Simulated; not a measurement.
# How far to go with the plane-wave cutoff: CdGeAs2 (C2, 8 atoms in the cell)

```yaml
crystal:
  lattice:
    - [-2.98485, 2.98485, 5.63805]
    - [2.98485, -2.98485, 5.63805]
    - [2.98485, 2.98485, -5.63805]
  atoms:
    - { symbol: Cd, position: [0.00443, 0.00443, 0.00000] }
    - { symbol: Cd, position: [0.75000, 0.25000, 0.50000] }
    - { symbol: Ge, position: [0.50000, 0.50000, 0.00000] }
    - { symbol: Ge, position: [0.25000, 0.75000, 0.50000] }
    - { symbol: As, position: [0.87500, 0.84600, 0.47100] }
    - { symbol: As, position: [0.15400, 0.62500, 0.02900] }
    - { symbol: As, position: [0.37500, 0.40400, 0.52900] }
    - { symbol: As, position: [0.59600, 0.12500, 0.97100] }
```

Level of theory: PBE (plane waves, PAW).

Base settings: basis.ecutwfc = 420 eV; kpoints.mp_grid.grid = 2 2 2; hamiltonian.xc = pbe; hamiltonian.pseudopotentials = {kind: paw} (the program's default PAW files); scf.occupations.method = fermi_dirac; scf.occupations.width = 0.01 eV.

The second cell is the first with its lattice scaled by 0.98.

The mesh stays at the base's, so the ladder's end is converged at best in this setting alone.

The first pressure column holds the program's estimate of the finite-basis (Pulay) stress, which hides part of the cutoff error; the other is without it.

Only quantities that move along the ladder and can be compared are tabulated; the gap is left out on so coarse a mesh.

The count of work is k-points × plane waves × bands × iterations; it is no time. 

The starting cell has typed, rounded lattice constants, without a prior relaxation at this level. Its lattice was rescaled by up to half a per cent. One atom was moved a little off its site on purpose. In the base run, with a pressure of about 3 GPa the cell is away from its equilibrium volume at this level.

```tsv
basis.ecutwfc	free energy less the last step's (meV/atom)	energy of the compressed cell less the first (meV/atom)	pressure (GPa)	pressure without the Pulay estimate (GPa)	largest difference of a force vector from the last step's (eV/Å)	count of work / last
145 eV	51064.79	177.66	3.62	-1046.69	3.946	0.067
170 eV	22387.75	-438.22	3.20	-546.71	0.568	0.079
190 eV	11032.54	-267.99	3.38	-313.70	0.302	0.093
210 eV	5361.15	-70.74	3.90	-177.00	0.096	0.10
230 eV	2484.23	-26.51	4.27	-94.50	0.172	0.11
250 eV	1017.00	110.10	3.39	-43.82	0.090	0.12
295 eV	122.28	53.33	3.52	-4.34	0.045	0.16
335 eV	15.00	50.49	3.49	2.34	0.004	0.17
380 eV	2.43	50.02	3.47	3.39	0.000	0.23
420 eV	1.37	49.99	3.47	3.43	0.000	0.27
460 eV	0.72	49.97	3.47	3.44	0.000	0.27
505 eV	0.32	49.97	3.47	3.46	0.000	0.35
565 eV	0.16	49.97	3.47	3.46	0.000	0.42
630 eV	0.10	49.96	3.47	3.46	0.000	0.50
735 eV	0.06	49.96	3.47	3.47	0.000	0.62
840 eV	0.03	49.96	3.47	3.47	0.000	0.76
1010 eV	0.00	49.96	3.47	3.47	0.000	1.0
```

Coarsest basis.ecutwfc that holds the free energy within 2 meV/atom of the last step, with all finer ones: 420 eV, at 0.27 of the last step's count of work; the step before is off by 2.4 meV/atom.

Coarsest basis.ecutwfc that holds the forces within 0.005 eV/Å of the last step, with all finer ones: 335 eV, at 0.17 of the last step's count of work; the step before is off by 0.045 eV/Å.

Coarsest basis.ecutwfc that holds the energy of the compressed cell less the first within 0.2 meV/atom of the last step, with all finer ones: 380 eV, at 0.23 of the last step's count of work; the step before is off by 0.53 meV/atom.

The energy difference between the two cells stays within 1 meV/atom of the last step's from 335 eV on, the total only from 460 eV on: much of the error is common to both cells and cancels.

At the lowest cutoff the pressure without the Pulay estimate lies 1050 GPa under the last step's, the usual sign of Pulay stress in an incomplete plane-wave basis.

Keys are those of the program.
